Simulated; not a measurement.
Terminations of the (111) surface of fcc Ir, measured from the surface 'clean 1x1'. Atoms come from or go to: Al: fcc Al, Bi: rhombohedral Bi, Ir: fcc Ir, Mg: hcp Mg, Nb: bcc Nb, Pt: fcc Pt, Re: hcp Re, Si: silicon, Sn: beta tin, Y: hcp Y. ΔE is the energy of forming the row's surface from that one (negative: more stable at these reservoirs); the vacuum level's shift is aligned on the shared bottom. No zero-point or thermal terms. These are constructed structures in small cells; real faces may alloy, dewet or reconstruct in larger ones, and not all known structures of the face are among them. Slabs of about 11 Å, Fermi-Dirac smearing of 0.1 eV. Bottom of the slabs: a bare face, its two planes held. Relaxed from the named starts with such symmetry as they have, on meshes of like density; energies extrapolated to zero smearing; spin only where a row says so; no spin-orbit coupling, no U. Brackets mark spin-polarised runs, whose order is one that fits the cell. A dash marks a value that is undefined for that row (no clear gap, or no work function of a gapped slab) or was not read reliably on its mesh.

Calculation: PBE (plane waves to 420 eV, PAW).

```tsv
surface	atoms added per 1x1	ΔE per 1x1 (eV)	shift of the vacuum level (eV)	work function (eV)
a pseudomorphic layer of Al in the other hollow	+1 Al	-0.92	-1.06	4.45
a pseudomorphic layer of Nb in the host's stacking	+1 Nb	-0.07	-0.46	5.06
p(2x2), one Ir adatom	+0.25 Ir	(withheld)	-1.42	4.07
a pseudomorphic layer of Pt in the other hollow	+1 Pt	(withheld)	0.09	5.58
a layer of Pt in place of the third plane	-1 Ir, +1 Pt	(withheld)	0.10	5.55
(√3x√3)R30° surface alloy, Bi on one Ir site of the top plane (3 Bi–Ir bonds broke)	+0.333 Bi, -0.333 Ir	-0.27	-1.71	3.81
a layer of Nb in place of the second plane	-1 Ir, +1 Nb	-0.97	-0.58	4.89
(√3x√3)R30° layer of Y, one a cell, on the site that continues the host's stacking (3 Ir–Y bonds formed)	+0.333 Y	-0.60	-2.76	2.74
(√3x√3)R30° layer of Si, one a cell, on the site that continues the host's stacking	+0.333 Si	-0.40	-0.50	4.99
a pseudomorphic layer of Re in the host's stacking	+1 Re	(withheld)	-0.11	5.39
a layer of Sn in place of the third plane	-1 Ir, +1 Sn	1.88	0.25	5.73
a pseudomorphic layer of Mg in the other hollow	+1 Mg	-0.58	-1.36	4.14
```

Question: Complete the blanks.

Answer: 
- p(2x2), one Ir adatom, ΔE per 1x1 (eV): 0.50
- a pseudomorphic layer of Pt in the other hollow, ΔE per 1x1 (eV): -0.28
- a layer of Pt in place of the third plane, ΔE per 1x1 (eV): 0.15
- a pseudomorphic layer of Re in the host's stacking, ΔE per 1x1 (eV): 0.12
